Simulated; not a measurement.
# Antifluorite Li₂Te

The numbers are results of r²SCAN0 (plane waves, PAW), not measurements.

Numerical settings: plane-wave cutoff 520 eV, 8×8×8 k mesh, Fermi–Dirac smearing 0.01 eV, scalar-relativistic PAW data made under PBE.

Cell: relaxed at this level.

- volume per atom = 22.76 Å³/atom
- bulk modulus = 27.6 GPa
- lattice constant a = 6.488 Å
- band gap = 4.09 eV (on the SCF k mesh)
- smallest direct gap on the k points sampled = 5.05 eV
- pressure derivative B′ of the bulk modulus = 3.9

Measured, for comparison: equilibrium volume per atom 23.06 Å³/atom, lattice constant a 6.517 Å (temperature not stated, not corrected to a static lattice; as tabulated in Syrotyuk et al. (2015), arXiv:1510.06546). Computed (rounded) less measured: equilibrium volume per atom -1.3 %, lattice constant a -0.4 %. A static lattice is as a rule a little smaller and stiffer than an uncorrected measurement, which narrows the difference in the equilibrium volume per atom, lattice constant a and would widen misses of the other sign.

Spin–orbit coupling is not included; with these elements it can move the gap by several tenths of an eV or more.

Computed values are for the static lattice.

Cost on a shared machine: around 11 core-minutes (rough).
